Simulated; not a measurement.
Structure of amorphous In$_{18}$Ga$_{18}$Zn$_{18}$O$_{70}$ (periodic cell): The frame is taken from the quench, at a set temperature of 300 K (mean kinetic temperature of the stretch 321 K), run with the CHGNet potential and a short-range wall. O atoms were pushed apart under 1.9 Å during the dynamics, to hinder bonds among them. The volume is set by the preparation, not predicted. It is a model cell: composition and starting density were chosen by hand, and all elements were melted together. Formal charges leave 4 electrons over. The stretch lasted under a few ps.

```
CELL_PARAMETERS angstrom
     11.64313     0.00000     0.00000
      0.00000    11.64313     0.00000
      0.00000     0.00000    11.64313
ATOMIC_POSITIONS crystal
  In 0.51139 0.35875 0.35068
  In 0.64338 0.64235 0.94266
  In 0.22485 0.62721 0.05760
  In 0.59167 0.81545 0.67640
  In 0.28800 0.41545 0.55149
  In 0.80231 0.60518 0.69907
  In 0.53121 0.88619 0.07860
  In 0.50933 0.66525 0.45952
  In 0.74230 0.71099 0.21940
  In 0.82612 0.00575 0.14727
  In 0.59881 0.92881 0.34646
  In 0.19808 0.66857 0.54419
  In 0.01975 0.32351 0.74992
  In 0.11529 0.60166 0.80632
  In 0.21025 0.90978 0.01794
  In 0.09844 0.11425 0.18649
  In 0.19862 0.91599 0.74507
  In 0.13988 0.94519 0.46277
  Ga 0.65811 0.38279 0.12429
  Ga 0.78710 0.46217 0.39661
  Ga 0.98272 0.48321 0.56614
  Ga 0.69812 0.19901 0.33392
  Ga 0.91734 0.85200 0.70674
  Ga 0.04028 0.23092 0.43696
  Ga 0.78020 0.30770 0.62404
  Ga 0.93795 0.54799 0.07304
  Ga 0.36414 0.75755 0.84851
  Ga 0.72097 0.97633 0.87794
  Ga 0.30214 0.15422 0.98620
  Ga 0.11582 0.36224 0.00644
  Ga 0.41165 0.99938 0.53865
  Ga 0.35826 0.01992 0.24798
  Ga 0.62169 0.38534 0.84395
  Ga 0.87303 0.76672 0.45381
  Ga 0.49880 0.61537 0.21427
  Ga 0.02014 0.58324 0.34845
  Zn 0.01645 0.79045 0.22189
  Zn 0.48059 0.26378 0.65328
  Zn 0.46444 0.01653 0.80920
  Zn 0.50268 0.56253 0.69679
  Zn 0.98110 0.01677 0.91448
  Zn 0.96260 0.08350 0.65055
  Zn 0.32188 0.21227 0.39603
  Zn 0.32507 0.38547 0.83261
  Zn 0.23132 0.15497 0.70150
  Zn 0.86757 0.75896 0.96653
  Zn 0.82279 0.25179 0.92952
  Zn 0.39229 0.38753 0.10675
  Zn 0.64946 0.07992 0.60460
  Zn 0.91287 0.32713 0.22157
  Zn 0.84331 0.04731 0.42389
  Zn 0.29836 0.76142 0.28292
  Zn 0.22471 0.44826 0.28184
  Zn 0.56776 0.13005 0.08470
  O  0.81736 0.78335 0.59569
  O  0.17583 0.57767 0.36568
  O  0.15631 0.50873 0.63231
  O  0.38368 0.87840 0.73201
  O  0.48413 0.44550 0.79892
  O  0.19727 0.27829 0.46278
  O  0.80051 0.45975 0.57034
  O  0.05093 0.25938 0.27521
  O  0.43305 0.31731 0.50312
  O  0.59035 0.70735 0.10859
  O  0.47597 0.09233 0.64817
  O  0.96567 0.50737 0.72796
  O  0.84618 0.30150 0.77547
  O  0.80081 0.63431 0.37154
  O  0.80968 0.08511 0.96753
  O  0.86962 0.97822 0.78754
  O  0.58525 0.74518 0.31636
  O  0.36935 0.83609 0.98510
  O  0.64167 0.99087 0.16850
  O  0.65396 0.08613 0.43917
  O  0.00815 0.08521 0.46286
  O  0.15361 0.20528 0.02798
  O  0.86521 0.82364 0.13566
  O  0.78069 0.89395 0.37188
  O  0.63918 0.28772 0.71065
  O  0.38073 0.58728 0.56189
  O  0.99274 0.64315 0.50689
  O  0.61866 0.64498 0.60272
  O  0.52577 0.47767 0.10878
  O  0.03801 0.91380 0.62581
  O  0.39500 0.10172 0.11411
  O  0.79620 0.60987 0.05305
  O  0.64722 0.98177 0.74052
  O  0.83666 0.15141 0.27597
  O  0.25792 0.02604 0.58256
  O  0.42589 0.87807 0.22666
  O  0.69087 0.33463 0.42574
  O  0.06869 0.14809 0.76449
  O  0.29026 0.05793 0.85242
  O  0.56072 0.02798 0.95347
  O  0.54956 0.53089 0.34794
  O  0.71492 0.51955 0.83031
  O  0.17622 0.78195 0.14865
  O  0.94444 0.43716 0.38318
  O  0.06046 0.62492 0.97984
  O  0.35355 0.34567 0.27460
  O  0.34900 0.61969 0.20696
  O  0.99720 0.61331 0.20267
  O  0.26301 0.80445 0.44103
  O  0.20070 0.73835 0.70935
  O  0.37336 0.28554 0.97500
  O  0.96610 0.38745 0.04938
  O  0.52481 0.70303 0.81211
  O  0.41670 0.07104 0.38259
  O  0.08370 0.88828 0.89013
  O  0.99845 0.01666 0.08328
  O  0.15767 0.41402 0.85878
  O  0.00330 0.32386 0.57271
  O  0.51968 0.87199 0.51608
  O  0.77163 0.41630 0.22188
  O  0.67275 0.30302 0.98866
  O  0.29543 0.61831 0.89556
  O  0.59668 0.24854 0.21321
  O  0.21176 0.44794 0.10652
  O  0.21048 0.03700 0.29296
  O  0.31479 0.29255 0.70081
  O  0.81472 0.15716 0.59221
  O  0.00812 0.83445 0.38527
  O  0.69865 0.82915 0.93833
  O  0.90713 0.71800 0.80455
```

Level of theory: PBE, scalar-relativistic without spin-orbit coupling (plane waves to 420 eV, PAW). Sampling: the zone centre alone; Fermi-Dirac width 0.02 eV; no spin polarisation.

Task: What static pressure (without the ions' kinetic part) does the frame have on this sampling and cutoff?

Result: 2.93 GPa

Task: Give the forces on the atoms.

Result: 
| atom | Fx | Fy | Fz |
|---|---|---|---|
| In1 | 1.11 | 0.66 | 0.50 |
| In2 | -0.45 | 0.65 | 0.21 |
| In3 | 0.03 | 0.14 | 1.40 |
| In4 | 0.00 | 0.16 | 0.36 |
| In5 | -0.35 | -0.28 | 0.74 |
| In6 | 0.14 | -0.09 | -0.53 |
| In7 | -1.12 | -1.24 | -2.25 |
| In8 | 0.16 | 0.53 | 0.68 |
| In9 | 0.65 | 0.10 | -0.32 |
| In10 | 0.26 | 0.10 | -0.50 |
| In11 | -0.02 | -0.35 | 0.69 |
| In12 | 0.40 | 0.01 | -0.68 |
| In13 | 1.00 | 0.50 | 1.32 |
| In14 | -0.45 | -0.19 | -0.26 |
| In15 | -0.75 | 1.54 | 1.57 |
| In16 | 0.46 | 0.48 | -1.72 |
| In17 | -0.69 | 0.36 | -0.41 |
| In18 | -0.57 | -0.30 | -0.89 |
| Ga19 | -1.14 | 0.06 | -0.09 |
| Ga20 | -0.84 | 1.19 | -0.14 |
| Ga21 | 0.37 | 0.64 | -0.11 |
| Ga22 | -0.44 | 0.70 | 0.19 |
| Ga23 | -0.32 | -1.50 | 0.54 |
| Ga24 | 1.70 | 3.00 | 0.18 |
| Ga25 | -0.67 | -0.09 | 0.88 |
| Ga26 | 1.30 | -0.43 | -1.20 |
| Ga27 | 1.58 | -0.87 | -1.15 |
| Ga28 | 0.28 | 0.75 | 0.65 |
| Ga29 | -1.01 | -2.06 | 0.54 |
| Ga30 | 1.52 | -0.55 | 0.54 |
| Ga31 | -0.20 | -0.70 | -0.47 |
| Ga32 | -0.26 | -0.25 | -1.94 |
| Ga33 | 1.00 | -0.78 | -0.43 |
| Ga34 | 0.29 | 0.27 | -1.54 |
| Ga35 | 2.20 | -0.45 | -0.74 |
| Ga36 | -0.75 | -0.82 | 1.96 |
| Zn37 | 0.49 | 0.47 | -0.72 |
| Zn38 | 0.30 | -0.05 | 0.30 |
| Zn39 | -0.43 | 0.05 | 0.19 |
| Zn40 | -0.13 | 1.11 | -0.60 |
| Zn41 | -0.07 | 0.61 | -0.10 |
| Zn42 | -0.57 | -0.07 | 0.09 |
| Zn43 | 0.66 | -0.90 | -0.46 |
| Zn44 | 0.52 | 0.20 | 1.51 |
| Zn45 | -0.16 | -0.44 | 0.49 |
| Zn46 | 0.08 | 0.31 | -0.05 |
| Zn47 | -0.21 | -0.68 | -0.27 |
| Zn48 | -1.52 | -1.00 | -0.47 |
| Zn49 | 0.64 | 0.57 | 0.78 |
| Zn50 | 0.13 | 0.10 | -0.23 |
| Zn51 | 0.19 | -0.63 | 0.38 |
| Zn52 | -0.62 | 0.34 | -0.27 |
| Zn53 | 0.30 | 0.09 | -0.52 |
| Zn54 | -0.64 | 0.80 | 0.03 |
| O55 | -0.71 | 0.19 | 1.92 |
| O56 | 0.42 | -0.49 | 0.70 |
| O57 | 0.23 | 0.03 | -1.05 |
| O58 | 0.56 | -0.61 | 0.72 |
| O59 | -1.10 | -0.73 | 0.78 |
| O60 | -0.99 | 0.41 | 0.29 |
| O61 | 0.48 | 0.63 | -0.21 |
| O62 | -0.02 | 0.18 | 0.44 |
| O63 | 0.05 | -0.02 | -0.33 |
| O64 | -0.41 | -0.22 | -0.81 |
| O65 | 0.62 | 0.59 | -0.01 |
| O66 | -0.17 | 0.35 | 0.21 |
| O67 | 0.62 | 0.00 | 1.10 |
| O68 | 0.33 | -0.30 | -0.07 |
| O69 | -0.30 | 0.17 | 0.74 |
| O70 | 0.25 | -0.01 | -0.13 |
| O71 | -0.15 | 0.15 | 0.24 |
| O72 | 1.06 | -0.46 | 0.07 |
| O73 | 0.90 | 0.52 | 1.41 |
| O74 | -0.09 | -0.36 | -1.09 |
| O75 | -0.42 | -1.50 | 0.44 |
| O76 | -0.77 | 0.49 | 0.40 |
| O77 | 0.06 | -0.32 | -0.05 |
| O78 | 0.37 | -0.02 | 0.03 |
| O79 | -0.82 | 0.17 | -0.11 |
| O80 | -0.32 | -0.41 | 0.07 |
| O81 | 0.51 | -1.04 | -0.34 |
| O82 | 0.35 | 0.11 | 0.66 |
| O83 | 1.33 | 0.31 | 0.11 |
| O84 | 0.87 | 0.67 | 0.19 |
| O85 | 0.31 | -0.14 | 0.44 |
| O86 | -0.27 | 0.38 | 0.03 |
| O87 | -1.02 | -1.10 | -1.36 |
| O88 | 0.04 | -0.35 | -0.46 |
| O89 | -0.72 | -0.21 | 0.09 |
| O90 | -0.13 | 0.24 | 0.75 |
| O91 | -0.33 | -0.84 | -0.11 |
| O92 | 0.15 | -0.02 | -0.43 |
| O93 | 0.58 | 0.66 | -0.42 |
| O94 | 0.27 | -0.39 | -0.86 |
| O95 | 0.09 | -0.20 | -0.72 |
| O96 | -0.64 | -0.16 | 0.64 |
| O97 | -0.22 | -0.27 | 0.77 |
| O98 | 0.82 | 0.29 | -0.05 |
| O99 | -1.35 | -0.58 | -0.01 |
| O100 | -0.48 | -0.51 | -0.57 |
| O101 | -1.42 | 0.26 | -0.22 |
| O102 | -0.29 | 0.65 | -0.61 |
| O103 | -0.17 | 0.33 | -0.03 |
| O104 | -0.45 | -0.56 | 0.66 |
| O105 | 1.29 | 2.61 | -0.99 |
| O106 | -1.33 | 0.03 | 0.39 |
| O107 | -0.76 | 0.05 | 0.13 |
| O108 | 0.86 | 0.49 | 1.88 |
| O109 | 0.77 | -0.25 | -0.94 |
| O110 | -0.77 | -0.27 | 0.77 |
| O111 | -0.89 | -0.52 | -0.05 |
| O112 | -0.38 | -0.78 | -0.97 |
| O113 | -0.50 | 0.68 | -0.25 |
| O114 | 1.16 | 0.52 | 0.39 |
| O115 | -0.37 | 0.59 | -1.07 |
| O116 | -0.16 | 0.14 | -0.68 |
| O117 | 0.04 | -0.02 | 0.09 |
| O118 | 0.28 | 0.16 | 0.24 |
| O119 | -0.98 | -0.50 | 1.65 |
| O120 | 0.20 | 0.24 | -0.99 |
| O121 | 0.01 | -1.24 | -0.85 |
| O122 | 0.01 | -0.16 | -0.70 |
| O123 | 0.70 | -0.40 | 0.27 |
| O124 | -0.10 | 0.90 | 0.13 |
(forces in eV/Å)
